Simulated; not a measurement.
# fluorite-type CoSi2 (0 0 1) on silicon (0 0 1), C on 1 of 2 substrate sites at each interface (film strained to the substrate, faces as cut)

A periodic stack without vacuum, fluorite-type CoSi2 (0 0 1) on silicon (0 0 1), C on 1 of 2 substrate sites at each interface (film strained to the substrate, faces as cut): substrate slab Si22C2, film Co8Si16, surface cells [[-2, 0], [-1, -1]] and [[-2, 0], [-1, -1]], film strained by +2.1 and +2.1 %, faces Si/Si and Si/Co as cut (like faces can put a slab off its formula).

The start was prepared with a machine-learned potential, and the result is one local minimum, with the in-plane cell held and forces under 0.04 eV/Å; the film can end far from its bulk form.

Level of theory: PBE (plane waves to 420 eV, PAW). Scalar-relativistic, without spin–orbit coupling; the runs are not spin-polarised; PBE gaps are too small against experiment. Its k-point mesh 4×7×1, Fermi–Dirac width 0.05 eV.

| Property | Result |
|---|---|
| interface area | 29.9 Å² |
| period | 26.04 Å |
| gaps between the outermost planes at the two interfaces | 1.15 and 1.01 Å |
| Si–Si contacts across the interfaces within 1.22 times the sum of covalent radii | 5, mean 2.46 Å |
| Co–Si contacts across the interfaces within 1.22 times the sum of covalent radii | 4, mean 2.32 Å |
| C–Co contacts across the interfaces within 1.22 times the sum of covalent radii | 1, mean 1.75 Å |
| C–Si contacts across the interfaces within 1.22 times the sum of covalent radii | 1, mean 1.86 Å |
| estimate of the barrier | withheld, since the two interfaces are unlike |
| slope of the mean potential energy in the substrate | +1.9 MV/cm × e |

```
CELL_PARAMETERS angstrom
      7.73613     0.00188     0.02928
     -0.00008     3.86747    -0.07703
     -2.86320    -0.56277    26.04449
ATOMIC_POSITIONS crystal
  Si 0.51421 0.91745 0.05043
  Si 0.05994 0.88713 0.05442
  C  0.27419 0.93265 0.03069
  Si 0.81004 0.31962 0.03421
  Si 0.82767 0.44816 0.16045
  Si 0.34162 0.43193 0.15979
  Si 0.56649 0.43473 0.10373
  Si 0.06558 0.41768 0.11078
  Si 0.61801 0.96409 0.26758
  Si 0.11945 0.97728 0.26242
  Si 0.35548 0.94797 0.21219
  Si 0.84480 0.96195 0.21325
  Si 0.91576 0.48996 0.36875
  Si 0.39650 0.50744 0.37104
  Si 0.63690 0.47816 0.32066
  Si 0.13833 0.49272 0.31440
  Si 0.69206 0.08198 0.46398
  Si 0.19194 0.97818 0.48481
  Si 0.40723 0.02340 0.42405
  Si 0.94138 0.00326 0.42116
  C  0.94209 0.62127 0.55717
  Si 0.57914 0.59243 0.58211
  Si 0.74174 0.60348 0.51367
  Si 0.15596 0.47272 0.54196
  Co 0.73425 0.73871 0.78306
  Co 0.22858 0.73520 0.78357
  Co 0.94399 0.19690 0.67719
  Co 0.44003 0.21817 0.68500
  Co 0.81629 0.80920 0.99203
  Co 0.33552 0.91926 0.96812
  Co 0.01533 0.30263 0.88576
  Co 0.52028 0.22675 0.88619
  Si 0.46600 0.72954 0.73495
  Si 0.96260 0.71523 0.73186
  Si 0.71434 0.22531 0.73221
  Si 0.20452 0.22296 0.73360
  Si 0.66950 0.13456 0.63476
  Si 0.17628 0.19323 0.63051
  Si 0.36860 0.70615 0.63604
  Si 0.91106 0.68230 0.62637
  Si 0.57243 0.74889 0.93204
  Si 0.03807 0.81784 0.93664
  Si 0.79391 0.28544 0.93667
  Si 0.28470 0.39907 0.92858
  Si 0.74993 0.25257 0.83359
  Si 0.24848 0.24791 0.83302
  Si 0.50056 0.72683 0.83301
  Si 0.99799 0.77972 0.83418
```
